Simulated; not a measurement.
BeF2 (P3₁21, No. 152)

Computed with PBE-D4 (PAW).

Settings: plane-wave cutoff 520 eV, scalar-relativistic PAW data made under PBE.

Cell: relaxed at this level.

| Item | Value |
|---|---|
| volume per atom | 11.30 Å³/atom |
| equilibrium lattice constant a | 4.750 Å |
| lattice parameter c | 5.204 Å |

Note: the bulk modulus comes from volumes at which shape and atoms were relaxed.

Computed values are for the static lattice.
